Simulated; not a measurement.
# W_Nb in metastable rock-salt NbN

All values below come from PBE, PAW (plane waves to 420 eV). Cell: 64 sites, 2×2×2; final energies on a 4×4×4 shifted mesh. The relaxation kept the symmetry of the starting site. Site at the start: the Nb site. A cell of this size leaves errors of a few tenths of an eV.  Spin–orbit coupling is left out, which matters for these heavy elements. Each state is the lowest found from its start.

Formation energies E_f are those of the neutral cell. Chemical conditions: N-rich (Δμ(Nb) = -1.91 eV, Δμ(W) = -0.34 eV, bounded by WN (P6_3/mmc); only phases computed here count, gases as isolated molecules at 0 K). Reference phases: Nb: bcc Nb, W: bcc W.

```csv
charge,moment (μB),point group,largest move off a lattice site (Å),"E_f, N-rich (eV)",above the lowest spin state (eV)
0,quenched,Oh,0.03,0.86,0.00
0,quenched,Oh,0.03,0.86,0.00
```

Point groups are those of the whole cell at tolerances of 0.03 and 0.1 Å ("near" where only the looser one holds); none is given for unsettled states.

Starting moments that weren't kept: charge 0 began with 1 μB and ended with 0.0; charge 0 began with 3 μB and ended with 0.0.

All states together cost very roughly 20 core-minutes.
